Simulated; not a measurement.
# BeSe, response to strain

The parent structure is BeSe in the zinc blende structure (space group F-43m, No. 216; a = 5.162 Å).

Strains are applied to the cell and any free atomic positions relax.

All numbers come from DFT with r2SCAN, PAW potentials and a 500 eV plane-wave cutoff, spin-orbit coupling left out.

```json
[
 {"isotropic strain (%)": "-1.99", "band gap (eV)": "2.99"},
 {"isotropic strain (%)": "-0.91", "band gap (eV)": "?"},
 {"isotropic strain (%)": "0", "band gap (eV)": "3.12"},
 {"isotropic strain (%)": "0.61", "band gap (eV)": "3.16"},
 {"isotropic strain (%)": "5.35", "band gap (eV)": "3.39"}
]
```

### Question
Fit E_g = E₀ + Dε (ε in %) to the rows shown and predict the withheld row.

### Answer
Least squares on the printed values gives E₀ = 3.11 eV, D = 53.4 meV per % of strain (largest residual 0.02 eV); this predicts 3.06 eV, and the run gives 3.07 eV, in agreement.

Whether these cells are dynamically stable was not tested.
